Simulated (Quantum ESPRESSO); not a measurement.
# Input and output of a self-consistent single point for Sr2RuN2 (Immm, 5 atoms in the cell) (Quantum ESPRESSO)

Computed with PBEsol, GBRV 1.5 ultrasoft (PBESOL) pseudopotentials (plane waves; Quantum ESPRESSO).

This input was run:

```fortran
&CONTROL
   calculation = 'scf'
   prefix = 'scf'
   outdir = './out'
   pseudo_dir = './'
   tprnfor = .true.
   tstress = .true.
/
&SYSTEM
   ibrav = 11
   celldm(1) = 7.417515190
   celldm(2) = 1.00467494484
   celldm(3) = 3.23567581614
   nat = 5
   ntyp = 3
   ecutwfc = 40
   ecutrho = 320
   occupations = 'smearing'
   smearing = 'fd'
   degauss = 0.0073499
/
&ELECTRONS
   conv_thr = 1.0d-10
/
ATOMIC_SPECIES
Sr    87.6200  sr_pbesol_v1.uspp.F.UPF
Ru   101.0700  ru_pbesol_v1.2.uspp.F.UPF
N     14.0070  n_pbesol_v1.2.uspp.F.UPF
ATOMIC_POSITIONS {crystal}
Sr    0.142250000    0.000000000    0.142250000
Sr    0.857750000    0.000000000    0.857750000
Ru    0.500000000    0.000000000    0.500000000
N     0.644500000    0.000000000    0.644500000
N     0.355500000    0.000000000    0.355500000
K_POINTS {automatic}
7 7 7  0 0 0
```

The program printed (abridged):

```
     G-vector sticks info
     --------------------
     sticks:   dense  smooth     PW     G-vecs:    dense   smooth      PW
     Sum        2379    1181    377                64109    22609    4063

     bravais-lattice index     =           11
     lattice parameter (alat)  =       7.4175  a.u.
     unit-cell volume          =     663.3396 (a.u.)^3
     number of atoms/cell      =            5
     number of atomic types    =            3
     number of electrons       =        46.00
     number of Kohn-Sham states=           28
     kinetic-energy cutoff     =      40.0000  Ry
     charge density cutoff     =     320.0000  Ry
     scf convergence threshold =      1.0E-10
     mixing beta               =       0.7000
     number of iterations used =            8  plain     mixing
     Exchange-correlation= SLA  PW   PSX  PSC
                           (   1   4  10   8   0   0   0)

     crystal axes: (cart. coord. in units of alat)
               a(1) = (   0.500000   0.502337   1.617838 )
               a(2) = (  -0.500000   0.502337   1.617838 )
               a(3) = (  -0.500000  -0.502337   1.617838 )

     reciprocal axes: (cart. coord. in units 2 pi/alat)
               b(1) = (  1.000000  0.000000  0.309054 )
               b(2) = ( -1.000000  0.995347  0.000000 )
               b(3) = (  0.000000 -0.995347  0.309054 )

     ./sr_pbesol_v1.uspp.F.UPF
     Pseudo is Ultrasoft + core correction, Zval = 10.0
     Using radial grid of  883 points,  6 beta functions with:
     Q(r) pseudized with  6 coefficients,  rinner =    1.400   1.400   1.400
                                                       1.400   1.400

     ./ru_pbesol_v1.2.uspp.F.UPF
     Pseudo is Ultrasoft + core correction, Zval = 16.0
     Using radial grid of  967 points,  6 beta functions with:
     Q(r) pseudized with  8 coefficients,  rinner =    1.300   1.300   1.300
                                                       1.300   1.300

     ./n_pbesol_v1.2.uspp.F.UPF
     Pseudo is Ultrasoft + core correction, Zval =  5.0
     Using radial grid of  729 points,  4 beta functions with:
     Q(r) pseudized with  8 coefficients,  rinner =    0.900   0.900   0.900

     atomic species   valence    mass     pseudopotential
     Sr               10.00    87.62000     Sr( 1.00)
     Ru               16.00   101.07000     Ru( 1.00)
     N                 5.00    14.00700     N ( 1.00)

      8 Sym. Ops., with inversion, found

   Cartesian axes

     site n.     atom                  positions (alat units)
         1        Sr     tau(   1) = (   0.0000000   0.0000000   0.4602749  )
         2        Sr     tau(   2) = (   0.0000000   0.0000000   2.7754009  )
         3        Ru     tau(   3) = (   0.0000000   0.0000000   1.6178379  )
         4        N      tau(   4) = (   0.0000000   0.0000000   2.0853931  )
         5        N      tau(   5) = (   0.0000000   0.0000000   1.1502828  )

     number of k points=    64  Fermi-Dirac smearing, width (Ry)=  0.0073
                       cart. coord. in units 2pi/alat
        k(    1) = (   0.0000000   0.0000000   0.0000000), wk =   0.0058309
        k(    2) = (   0.0000000  -0.1421924   0.0441506), wk =   0.0233236
        k(    3) = (   0.0000000  -0.2843848   0.0883013), wk =   0.0233236
   [... 61 lines left out ...]

     Dense  grid:    64109 G-vectors     FFT dimensions: (  75,  75,  75)

     Smooth grid:    22609 G-vectors     FFT dimensions: (  54,  54,  54)

     Initial potential from superposition of free atoms

     starting charge      44.9384, renormalised to      46.0000

     negative rho (up, down):  2.000E-01 0.000E+00

     Self-consistent Calculation

     iteration #  1     ecut=    40.00 Ry     beta= 0.70
     Davidson diagonalization with overlap
     ethr =  1.00E-02,  avg # of iterations =  2.0

     negative rho (up, down):  1.989E-01 0.000E+00

     total energy              =    -374.04266271 Ry
     estimated scf accuracy    <       1.47571323 Ry

     iteration #  2     ecut=    40.00 Ry     beta= 0.70
     Davidson diagonalization with overlap
     ethr =  3.21E-03,  avg # of iterations =  3.8

     negative rho (up, down):  1.995E-01 0.000E+00

     total energy              =    -373.50852349 Ry
     estimated scf accuracy    <       6.63322362 Ry

     iteration #  3     ecut=    40.00 Ry     beta= 0.70
     Davidson diagonalization with overlap
     ethr =  3.21E-03,  avg # of iterations =  3.0

     negative rho (up, down):  2.015E-01 0.000E+00

     total energy              =    -374.38618600 Ry
     estimated scf accuracy    <       2.39293196 Ry

   [... 8 blocks of this kind left out ...]

     iteration # 12     ecut=    40.00 Ry     beta= 0.70
     Davidson diagonalization with overlap
     ethr =  2.99E-12,  avg # of iterations =  3.7

     negative rho (up, down):  2.042E-01 0.000E+00

     total energy              =    -374.73034754 Ry
     estimated scf accuracy    <          1.1E-10 Ry

     iteration # 13     ecut=    40.00 Ry     beta= 0.70
     Davidson diagonalization with overlap
     ethr =  2.31E-13,  avg # of iterations =  3.4

     negative rho (up, down):  2.042E-01 0.000E+00

     End of self-consistent calculation

          k = 0.0000 0.0000 0.0000 (  2833 PWs)   bands (ev):

   -62.8028 -33.7481 -32.3803 -32.3795 -24.7210 -24.6617  -7.1493  -6.7353
    -6.7319  -6.6506  -6.6488  -6.6108  -4.2957  -3.0175   4.6637   5.9843
     5.9942   7.6182   8.0182   8.1063   8.1207   8.3315   9.0337  10.8324
    10.8509  11.5908  13.0032  13.5086

          k = 0.0000-0.1422 0.0442 (  2843 PWs)   bands (ev):

   -62.8027 -33.7479 -32.3808 -32.3802 -24.7152 -24.6613  -7.1437  -6.8602
    -6.7532  -6.7186  -6.6445  -6.5897  -4.1553  -2.9227   4.7273   5.7873
     5.9065   7.3991   7.8196   7.9344   8.2690   8.4045   8.9773  10.6099
    10.8487  12.1354  12.8636  13.7291

   [... 62 blocks of this kind left out ...]

     the Fermi energy is     9.9662 ev

!    total energy              =    -374.73034754 Ry
     estimated scf accuracy    <          2.3E-11 Ry
     smearing contrib. (-TS)   =      -0.00384959 Ry
     internal energy E=F+TS    =    -374.72649795 Ry

     The total energy is F=E-TS. E is the sum of the following terms:
     one-electron contribution =    -143.43181368 Ry
     hartree contribution      =      89.76567880 Ry
     xc contribution           =     -72.46641931 Ry
     ewald contribution        =    -248.59394377 Ry

     convergence has been achieved in  13 iterations

     negative rho (up, down):  2.042E-01 0.000E+00

     Forces acting on atoms (cartesian axes, Ry/au):

     atom    1 type  1   force =     0.00000000   -0.00000000   -0.00026323
     atom    2 type  1   force =    -0.00000000    0.00000000    0.00026323
     atom    3 type  2   force =     0.00000000    0.00000000    0.00000000
     atom    4 type  3   force =    -0.00000000    0.00000000   -0.02144589
     atom    5 type  3   force =     0.00000000   -0.00000000    0.02144589

     Total force =     0.030331     Total SCF correction =     0.000014

     negative rho (up, down):  2.042E-01 0.000E+00
          total   stress  (Ry/bohr**3)                   (kbar)     P=      -46.26
  -0.00023932   0.00000000  -0.00000000          -35.21        0.00       -0.00
   0.00000000  -0.00025459   0.00000000            0.00      -37.45        0.00
   0.00000000   0.00000000  -0.00044940            0.00        0.00      -66.11

   JOB DONE.
```

The run converged in 13 iterations.

The starting cell comes from a database of computed structures (which also holds hypothetical and non-ambient phases and stackings), without a prior relaxation at this level. Spin polarisation is off. With a pressure of about -5 GPa the cell is away from its equilibrium volume at this level.

Cost on one core of a shared machine: roughly 6 min.
